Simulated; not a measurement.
**By hand: formation energy of SiN2 (Pa-3) from the elements**

We look at the formation energy of SiN2 (Pa-3) from the elements. Reaction: Si (diamond) + N2 (gas) → SiN2 (Pa-3). A negative value means that the right-hand side lies lower. The value is per atom of the solid.

SiN2 (Pa-3), 12 atoms in the cell; this is a structure built by hand that this text hasn't matched to a measured one. Conventional cell: a = b = c = 4.4704 Å, α = β = γ = 90.00°.

The program with PAW potentials; structures come from PBE relaxations, nuclei static, no net charge. The program runs with its PAW set soft_1. Other levels take these structures. The lattices are those relaxed with PBE, so at other levels the solids can be strained, which adds to the spread. A dispersion term (D3(BJ), or D4 for r2SCAN) was computed beside these levels and is taken off wherever the name lacks it. Space groups of crystals are read within 0.01 Å.

Total energies of the cells in eV, at zero smearing width. They compare only within one column; the weights balance every element.

```csv
cell,atoms,weight,PBE,r2SCAN+D4
SiN2 (Pa-3),12,+1,-5620.91036,-5643.76206
Si (diamond),2,−2,-1271.62301,-1278.36392
N2 (gas),2,−4,-768.03289,-769.62547
```

PBE: (-5620.91036) − 2 × (-1271.62301) − 4 × (-768.03289) = -5.533 eV; dividing by 12 atoms gives -0.46 eV/atom.

r2SCAN+D4: (-5643.76206) − 2 × (-1278.36392) − 4 × (-769.62547) = -8.532 eV; dividing by 12 atoms gives -0.71 eV/atom.

What follows from the PBE value: A formula unit of SiN2 has 3 atoms, so it forms with -0.4611 × 3 = -1.383 eV, or -133.4 kJ/mol at 96.485 kJ/mol per eV.
